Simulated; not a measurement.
Structure of molten Ge24Se36 (periodic cell): The frame is taken from the liquid, at a set temperature of 1300 K (mean kinetic temperature of the stretch 1364 K), run with the CHGNet potential and a short-range wall. The volume is set by the preparation, not predicted. It is a model cell: composition and starting density were chosen by hand, and all elements were melted together. Levels lie close to the Fermi energy in this frame, and no moments were tried. The stretch lasted under a few ps.

```
CELL_PARAMETERS angstrom
     12.15174     0.00000     0.00000
      0.00000    12.15174     0.00000
      0.00000     0.00000    12.15174
ATOMIC_POSITIONS crystal
  Ge 0.53465 0.39957 0.10015
  Ge 0.40774 0.97387 0.04210
  Ge 0.49007 0.21133 0.66351
  Ge 0.91789 0.76460 0.90048
  Ge 0.12506 0.71623 0.65156
  Ge 0.08607 0.10882 0.96701
  Ge 0.70748 0.23144 0.26575
  Ge 0.82753 0.22773 0.62901
  Ge 0.34646 0.16967 0.42976
  Ge 0.03432 0.33844 0.30476
  Ge 0.33176 0.33833 0.83315
  Ge 0.33381 0.77173 0.43975
  Ge 0.01230 0.78789 0.14013
  Ge 0.93379 0.31774 0.84767
  Ge 0.44232 0.75440 0.69755
  Ge 0.28607 0.91907 0.20035
  Ge 0.81960 0.53378 0.75272
  Ge 0.81567 0.71246 0.29266
  Ge 0.14203 0.45444 0.08356
  Ge 0.63236 0.86798 0.51170
  Ge 0.38428 0.50487 0.49139
  Ge 0.56322 0.71044 0.20532
  Ge 0.81017 0.80970 0.72337
  Ge 0.88367 0.26403 0.42656
  Se 0.75240 0.40049 0.61832
  Se 0.17814 0.48285 0.30057
  Se 0.77423 0.90949 0.39011
  Se 0.62263 0.65812 0.73014
  Se 0.75358 0.03070 0.61405
  Se 0.44899 0.33758 0.38680
  Se 0.31365 0.09087 0.62074
  Se 0.21437 0.87814 0.52657
  Se 0.45221 0.42540 0.69254
  Se 0.24717 0.23276 0.05380
  Se 0.22260 0.19628 0.28220
  Se 0.43911 0.17175 0.88826
  Se 0.74496 0.39976 0.36493
  Se 0.72706 0.42411 0.12484
  Se 0.08933 0.68724 0.96634
  Se 0.96737 0.32629 0.07473
  Se 0.89333 0.93642 0.03595
  Se 0.75105 0.63634 0.10890
  Se 0.32035 0.51714 0.93097
  Se 0.09265 0.01079 0.16156
  Se 0.91994 0.65973 0.60625
  Se 0.43501 0.59824 0.08992
  Se 0.54525 0.92375 0.68051
  Se 0.23466 0.55887 0.67173
  Se 0.55947 0.90004 0.15054
  Se 0.69792 0.74345 0.88154
  Se 0.52288 0.22663 0.18410
  Se 0.69062 0.66262 0.44952
  Se 0.41328 0.00563 0.35706
  Se 0.35606 0.79862 0.89044
  Se 0.97496 0.94985 0.78328
  Se 0.15555 0.31489 0.75137
  Se 0.28692 0.71247 0.25703
  Se 0.00993 0.67202 0.32167
  Se 0.76236 0.22482 0.89542
  Se 0.04001 0.32163 0.54292
```

Method: PBE, scalar-relativistic without spin-orbit coupling, PAW (unnamed code default set, large-core Se) (plane waves to 420 eV). Sampling: one k-point at (1/4, 1/4, 1/4); Fermi-Dirac width 0.1 eV; no spin polarisation. One k-point is coarse where levels lie close to the Fermi energy, as here: forces can move by some tenths of an eV/Å on a denser mesh.

**Question.** What static pressure (without the ions' kinetic part) does the frame have on this sampling and cutoff?

**Answer.** 0.25 GPa

**Question.** Predict the force on each atom.

**Answer.** 
```csv
atom,Fx,Fy,Fz
Ge1,-0.38,0.93,-1.09
Ge2,0.05,-0.67,-1.23
Ge3,-0.09,-0.38,0.57
Ge4,1.19,1.46,0.73
Ge5,-0.27,0.89,0.07
Ge6,0.12,0.59,0.62
Ge7,0.37,-0.75,-0.55
Ge8,0.92,-1.40,1.06
Ge9,-0.75,0.20,1.41
Ge10,1.33,-0.42,-0.22
Ge11,0.13,-0.28,0.38
Ge12,2.35,-1.06,0.18
Ge13,0.46,0.71,-0.25
Ge14,-0.88,0.04,0.64
Ge15,-1.37,-0.04,0.68
Ge16,-0.31,0.10,0.27
Ge17,0.38,-0.19,0.07
Ge18,-0.31,0.66,0.98
Ge19,0.41,-0.40,-0.20
Ge20,0.08,-1.06,-0.68
Ge21,-0.11,-0.03,0.86
Ge22,0.12,-0.19,0.04
Ge23,0.52,1.62,-1.66
Ge24,0.11,-0.61,-0.03
Se25,-1.41,1.01,-0.39
Se26,-0.43,-0.30,-0.25
Se27,0.83,0.66,-0.83
Se28,-0.02,-1.61,-0.46
Se29,0.14,0.54,-0.02
Se30,-0.06,0.19,1.01
Se31,0.56,1.55,-0.56
Se32,-2.21,0.46,1.27
Se33,0.32,-0.58,-0.58
Se34,0.00,0.11,-0.14
Se35,-1.74,0.33,-0.81
Se36,-0.01,0.93,-0.83
Se37,-0.21,1.02,0.29
Se38,0.43,-0.20,0.00
Se39,0.04,-0.15,0.73
Se40,0.23,-0.21,-0.27
Se41,-0.27,-1.26,-0.43
Se42,-0.20,0.62,0.42
Se43,-0.25,-0.12,-0.02
Se44,0.37,-0.97,0.27
Se45,0.01,-0.19,0.37
Se46,-0.06,-0.88,0.24
Se47,-0.29,0.89,0.33
Se48,0.04,0.04,-0.69
Se49,0.56,0.23,-0.07
Se50,-0.53,0.45,1.07
Se51,-0.10,-0.92,0.05
Se52,-0.64,-0.38,-0.08
Se53,0.69,-1.16,-0.58
Se54,0.50,0.46,-0.16
Se55,-0.14,-1.06,0.19
Se56,-0.17,-0.31,0.28
Se57,-0.37,0.83,-0.88
Se58,-0.46,0.00,-0.22
Se59,0.90,0.30,-0.55
Se60,-0.14,-0.03,-0.35
```
(forces in eV/Å)
